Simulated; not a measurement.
# Ta2O5, carrier doping

Take Ta$_{2}$O$_{5}$ (space group Pmmm, No. 47; a = 3.670 Å, b = 3.859 Å, c = 6.433 Å; a cell from a computed database, its experimental status unchecked) as the base.

Carriers are added at fixed cell with a uniform background; the Fermi–Dirac width is that of 300 K.

Level of theory: PBEsol (plane waves to 420 eV, PAW, scalar-relativistic without spin-orbit coupling).

Candidates:
(a) electrons 1.0×10^22 cm⁻³
(b) holes 1.0×10^22 cm⁻³
(c) electrons 2.0×10^22 cm⁻³
(d) electrons 2.0×10^21 cm⁻³

For the base:

```
Quantity                       Result
----------------------------  -------
Gap between the host's bands  0.32 eV
```

Question: Order them by gap between the host's bands, highest first.

Answer: (c) electrons 2.0×10^22 cm⁻³ (2.52 eV), (a) electrons 1.0×10^22 cm⁻³ (1.91 eV), (b) holes 1.0×10^22 cm⁻³ (1.59 eV), (d) electrons 2.0×10^21 cm⁻³ (0.71 eV)

Charged cell with a jellium background: band edges are those of the host's band count, energies are not comparable with the neutral cell, and many-body gap narrowing is missing. Spin-orbit coupling, missing from the scalar runs, can matter with Ta. Stability against distortions was not tested.

The program is a code for electronic structure.
